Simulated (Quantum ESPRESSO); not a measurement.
Quantum ESPRESSO 7.5, DFT, PBE, plane waves, PseudoDojo 0.5 standard norm-conserving PBE (local tails restored to the Coulomb form): α-quartz SiO2 (Si3O6), 9 atoms. Basis and mesh were picked for this test and aren't claimed converged.

cell: 4.92, 4.92, 5.41 Å; 90, 90, 120°
task: scf
k mesh: 4×4×3
ecutwfc: 84 Ry
ecutrho: 336 Ry
occupations: fixed
conv_thr: 9e-09 Ry
tprnfor: true
tstress: false
diagonalization: david (default)
mixing_mode: plain (default)
mixing_beta: 0.7 (default)
mixing_ndim: 8 (default)
k-points computed: 9
bands: 24
electrons: 48
G-vectors of the density: 79391
FFT grid: 60×60×60
symmetry operations: 6

It runs on a single node (Intel Xeon 6 (Granite Rapids), 96 cores on 1 socket, 2 hardware threads a core, 3 L3 cache groups, 3 NUMA nodes).

Each time is the median wall time of two to five repeats, run one at a time on the otherwise empty machine; start-up is included. Processes are pinned to neighbouring cores unless said otherwise. The build: conda-forge: Open MPI 5.0, OpenMP, OpenBLAS 0.3.34 (pthreads), FFTW, ScaLAPACK, ELPA; another build can shift the numbers. Scratch files lie in a memory file system.

All on 16 ranks. The candidates, on 16 cores each, agree within 1.0 meV/atom in energy, 10 meV/Å in forces (largest component):
A. -nk 1
B. -nk 4
C. -nk 8
D. -nk 2
E. -nk 16

Problem. Which would you take for the shortest time to solution?

Solution. D and A, at 3.2 s to 3.4 s, level within 8 % or the scatter of repeats. At the other end E takes 1.7× as long.

```tsv
candidate	wall time	repeats	SCF iterations
D	3.2 s	3 runs within 1 %	11
A	3.4 s	3 runs within 1 %	13
B	3.6 s	3 runs within 1 %	11
C	4.7 s	3 runs within 1 %	11
E	5.5 s	3 runs within 1 %	11
```
